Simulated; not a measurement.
A run: AlB2 with a change (biaxial strain +1.49 %, plane normal [001], relaxed out of plane); the program, PBEsol, PAW, cutoff 420 eV, no SOC.

Input:

Input:
```yaml
crystal:
  lattice:
    - [3.0419111291, 0, 0]
    - [1.5209555645, 2.6343723138, 0]
    - [0, 0, 3.2421590663]
  atoms:
    - { symbol: Al, position: [0, 0, 0] }
    - { symbol: B, position: [0.6666666667, 0.6666666667, 0.5] }
    - { symbol: B, position: [0.3333333333, 0.3333333333, 0.5] }
basis: { ecutwfc: 420, ecutrho_ratio: 4, xc_grid: 2, fft_grid_basis: typed }
kpoints: { mp_grid: { grid: [22, 22, 18] } }
hamiltonian:
  xc: pbesol
  dispersion: none
  pseudopotentials: { kind: paw }
scf: { occupations: { method: fermi_dirac, width: 0.1 } }
relax: { f_tol: 0.005, max_steps: 50, cell: { stress_tol: 0.01, fix: [a, b, gamma] } }
output: { forces: true, stress: true }
checkpoint: { write: state.ck, write_every: 1000 }
```

Output (explanatory and most iteration lines left out):

```
Relaxation: its limit of steps is 50 (relax.max_steps)
Pseudopotential: Al, paw, valence charge 3
Pseudopotential: B, paw, valence charge 3
Crystal: 3 atoms, lattice volume = 25.981 Å³
Basis set: ecut = 420 eV, 503 PW (Γ), exchange–correlation on 48×48×48 points (8 copies of the dense FFT grid, shifted against one another)
Bands: 9, of which v1, the nominal top of the filled ones, is band 5 counted from 1 (4 counted from 0)
Symmetry: 24 space group operations
Space group: P6/mmm (ITA 191), of the structure as read, at distance tolerance 3.0e-5 Å
k-points: 520 of 8712
Functional: x = pbesol(κ = 0.804, μ = 0.12345679012345678), c = pbesol(β = 0.046)
SCF iter   1: F=—  HF=-830.073968 eV  |F-HF|=—  |Δ(HF+E_count)|=         —  Δρ=2.24e-3  dr2=1.82e-3  ethr=1.77e-3  ⟨swp⟩=5.3  Hψ=31472  notcnv=0
SCF iter   2: F=—  HF=-830.073706 eV  |F-HF|=—  |Δ(HF+E_count)|=   2.62e-4  Δρ=1.38e-3  dr2=7.44e-4  ethr=2.03e-5  ⟨swp⟩=1.1  Hψ=9045  notcnv=0
SCF 1 converged in 6 iterations: F = -830.073452 eV  dr2 = 2.17e-10
relax step   1: F+E_penalty+E_count = -830.07345168 eV  Δ(F+E_penalty+E_count) = +0.000e0 eV  max|allowed force component| = 6.630e-17 eV/Å  Δτ_max = 0.0000 Å  P = -5.389 GPa  Ω = 25.981 Å³  fix = [a, b, gamma]  reactions: a -9.376, b -9.376 GPa  (6 SCF iters, dr2 threshold 1.00e-7 eV, accepted)
[... steps on the carried basis left out ...]
relax step   6: F+E_penalty+E_count = -830.07484649 eV  Δ(F+E_penalty+E_count) = +2.242e-6 eV  max|allowed force component| = 3.932e-17 eV/Å  Δτ_max = 0.0000 Å  P = -6.222 GPa  Ω = 26.157 Å³  energy of the carried Pulay correction = -2.396e-6 eV  fix = [a, b, gamma]  reactions: a -9.334, b -9.334 GPa  (3 SCF iters, dr2 threshold 1.75e-9 eV, accepted)
Crystal: 3 atoms, lattice volume = 26.157 Å³
SCF iter   1: F=—  HF=-830.074845 eV  |F-HF|=—  |Δ(HF+E_count)|=         —  Δρ=9.81e-7  dr2=1.34e-10  ethr=3.25e-9  ⟨swp⟩=3.2  Hψ=46115  notcnv=0
SCF iter   2: F=—  HF=-830.074849 eV  |F-HF|=—  |Δ(HF+E_count)|=   3.84e-6  Δρ=5.97e-7  dr2=7.66e-11  ethr=1.49e-12  ⟨swp⟩=2.3  Hψ=7407  notcnv=0
SCF 7 converged in 4 iterations: F = -830.074849 eV  dr2 = 3.10e-13
SCF converged after 4 iterations
Free energy (F): -830.074849 eV
Internal energy: -830.061921 eV  (E = F + TS)
E sigma→0 (E₀):  -830.068385 eV
Entropy (-TS):   -0.012928 eV (-4.309 meV/atom)
Fermi energy:    11.523322 eV
--- Forces (eV/Å), atoms counted from 1 ---
  atom   1  Al    -0.00000000    -0.00000000     0.00000000
  atom   2  B     -0.00000000    -0.00000000    -0.00000000
  atom   3  B      0.00000000     0.00000000     0.00000000
--- Stress (GPa, compression-positive) ---
       -9.333918       0.000000       0.000000
       -0.000000      -9.333918       0.000000
        0.000000       0.000000       0.001149
  P = ⅓ Tr σ = -6.2222 GPa (-62.222 kbar)
--- Relaxed structure (5 steps of the walk, 5 accepted, 2 SCFs on fresh bases) ---
  cell:  # Å, volume = 26.1570 Å³
    - [3.041911129068127, 2.88674506073419e-11, 3.615954433308673e-30]
    - [1.5209555645090636, 2.6343723138420363, 3.2997706242304504e-19]
    - [7.027500492480398e-35, 4.0610741275428797e-19, 3.264106408613032]
  atoms:
    - { symbol: Al, position: [2.5419816391883177e-35, -3.160386484382326e-35, -2.0625936650838563e-37] }
    - { symbol: B, position: [0.6666666666666665, 0.6666666666666665, 0.49999999999999994] }
    - { symbol: B, position: [0.33333333333333326, 0.33333333333333326, 0.49999999999999994] }
```

Stability against distortions was not tested. The final runs are not spin-polarised. The cell was made from AlB2 (space group P6/mmm, No. 191) by this change: biaxial strain +1.49 %, plane normal [001], relaxed out of plane.
